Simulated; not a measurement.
(Al,Ga,In)P: Al5Ga6In5P16

A 32-atom cell of (Al,Ga,In)P started in the zinc blende structure, site fractions Al 0.312, Ga 0.375, In 0.312, short-range order -0.25 among the nearest mixed sites (0 is random, a negative value favours unlike neighbours), space group I222 at the end, an ordered arrangement that its symmetry holds.

The mixing enthalpy is taken against the end members in the zinc blende type, relaxed in the same cell and mesh.

The numbers are results of PBE (plane waves to 420 eV, PAW), not measurements. No spin–orbit coupling; PBE gaps are too small against experiment. Its k-point mesh 3×3×3, Fermi–Dirac width 0.01 eV.

The volume per atom is 22.49 Å³, the Ga–P bonds (within 1.22 times the sum of covalent radii) comes out as 2.406 Å on average, from 2.394 to 2.417 (24) and the In–P bonds (within 1.22 times the sum of covalent radii) is 2.543 Å on average, from 2.533 to 2.555 (20). The Al–P bonds (within 1.22 times the sum of covalent radii) is 2.398 Å on average, from 2.383 to 2.408 (20) and the mixing enthalpy per site of the mixed sublattice comes out as 39 meV. The departure of the mean lattice parameter from Vegard's line comes out as under 0.15 %, inside the noise of the relaxations. The PBE gap over the mesh and listed points off it is 1.33 eV.

```
CELL_PARAMETERS angstrom
     -5.64943     5.64718     5.63836
      5.64943    -5.64718     5.63836
      5.64943     5.64718    -5.63836
ATOMIC_POSITIONS crystal
  In 0.00040 0.25182 0.74878
  Ga 0.00000 0.50000 0.50000
  In 0.99960 0.74838 0.25142
  Ga 0.25194 0.99927 0.74674
  In 0.00000 0.00000 0.00000
  Al 0.25265 0.25319 0.50453
  Ga 0.25253 0.50519 0.25326
  In 0.49696 0.74818 0.74858
  Al 0.25134 0.74681 0.99946
  Ga 0.50000 0.00000 0.50000
  In 0.50304 0.25162 0.25122
  Ga 0.74806 0.49481 0.74734
  Al 0.50000 0.50000 0.00000
  Al 0.74866 0.74812 0.49547
  Ga 0.74747 0.00073 0.25266
  Al 0.74735 0.25188 0.00054
  P  0.26199 0.50966 0.01084
  P  0.23827 0.74912 0.74995
  P  0.26092 0.01099 0.50823
  P  0.49881 0.25115 0.98916
  P  0.25336 0.26478 0.26512
  P  0.50119 0.49034 0.75233
  P  0.50275 0.75268 0.49177
  P  0.74664 0.01175 0.01141
  P  0.49725 0.98901 0.24993
  P  0.73908 0.24732 0.75007
  P  0.76173 0.51168 0.51086
  P  0.00034 0.73522 0.98859
  P  0.73801 0.74885 0.24767
  P  0.99966 0.98825 0.73488
  P  0.00082 0.25088 0.48914
  P  0.99918 0.48832 0.25005
```
